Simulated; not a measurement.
The reference is ZnS in the wurtzite structure (space group P6_3mc, No. 186; a = 3.8451 Å, c = 6.3057 Å). Axes: x lies along a and z along c of the hexagonal cell.

The change: the cell is stretched by 2.68 % along x with no lateral relaxation; the atoms relax in the strained cell.

Levels (PAW): PBE (420 eV, scalar-relativistic without spin-orbit coupling); r2SCAN (500 eV, spin-orbit coupling left out).

The geometry is relaxed with PBE.

| Item | Value |
|---|---|
| PBE lowest conduction level above the VBM at special points | Γ 1.94 eV; Z 3.30 eV; Y 3.41 eV; T 3.45 eV |
| PBE pressure | -17.2 kbar |
| PBE hole mass | 0.17 mₑ along y, 1.7 mₑ across (at Γ) |

Problem. How does going to r2SCAN change the lowest conduction level above the VBM at special points, pressure and hole mass?

Solution. The lowest conduction level above the VBM at special points becomes Γ 2.49 eV; Z 3.82 eV; Y 3.78 eV; T 3.86 eV (PBE: Γ 1.94 eV; Z 3.30 eV; Y 3.41 eV; T 3.45 eV); the pressure falls by 21.8 kbar to -39.0 kbar; the hole mass becomes 1.6 mₑ along x, 0.19 mₑ along y, 1.7 mₑ along z (at Γ) (PBE: 0.17 mₑ along y, 1.7 mₑ across (at Γ)).

Single points use the geometry relaxed with PBE. Their cutoffs differ, which shifts pressures a little. The levels and masses belong to the bands next to the band gap. Effective masses come from finite differences of ±0.01 Å⁻¹. No phonon test of stability was made. Labels are those of the standard path for the cell's own space group.
